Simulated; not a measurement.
Candidates (primitive cells; geometry: cell and atoms relaxed with PBEsol):
A. Ba$_{2}$CaMoO$_{6}$ (Fm-3m), a = b = c = 5.8942 Å, α = β = γ = 60.00°
B. Ca3PN (Pm-3m), a = b = c = 4.663 Å, α = β = γ = 90.00°
C. CaTiO3 (Pm-3m), a = 3.841 Å, b = 3.841 Å, c = 3.841 Å, α = 90.00°, β = 90.00°, γ = 90.00°

Task: Rank these by electron conductivity mass (lowest first), as PBEsol, rigid bands gives it.

Result: B (0.37 mₑ), C (0.61 mₑ), A (0.86 mₑ)

Masses are for dilute carriers at 300 K, harmonic means over directions unless an axis is named. Spin-orbit coupling is left out.

CaTiO3 (Pm-3m): a high-temperature phase held by its symmetry. Formula and space group known from diffraction (Crystallography Open Database), not checked to be the room-temperature form: Ba2CaMoO6 (Fm-3m), Ca3PN (Pm-3m).
